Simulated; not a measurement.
Take BaH$_{2}$ (space group P-3m1, No. 164) as the base.

```yaml
crystal:
  lattice:
    - [4.08880, 0.00000, 0.00000]
    - [-2.04440, 3.54101, 0.00000]
    - [0.00000, 0.00000, 3.50160]
  atoms:
    - { symbol: Ba, position: [0.00000, 0.00000, 0.00000] }
    - { symbol: H, position: [0.33333, 0.66667, 0.35255] }
    - { symbol: H, position: [0.66667, 0.33333, 0.64745] }
```

Cartesian axes are those of the cell as printed.

All numbers come from plane-wave PAW DFT at the r2SCAN+rVV10 level (unnamed code 500 eV), no SOC.

Base values:

| Quantity | Result |
|---|---|
| Volume per atom | 16.90 Å³ |
| Hole mass | 0.22, 0.22, 2.2 mₑ |
| Band gap | 1.15 eV |

Now apply this change: biaxial strain +0.61 %, plane normal [001] (Cartesian); in-plane vectors clamped, the third vector and the atoms free.

**Question.** How does this affect the volume per atom, hole mass and band gap?

**Answer.** The volume per atom increases by 0.30 Å³, from 16.90 Å³ to 17.20 Å³; the hole mass (principal values) becomes 0.23, 0.23, 2.0 mₑ (base: 0.22, 0.22, 2.2 mₑ); the band gap rises by 0.05 eV (1.15 eV → 1.20 eV).

Masses are band curvatures over ±0.01 Å⁻¹ around the edge. One number stands for values within 4 % of each other. Each relaxation kept the symmetry of its starting cell; stability was not tested. BaH2 in this structure type is a model phase that may not exist.
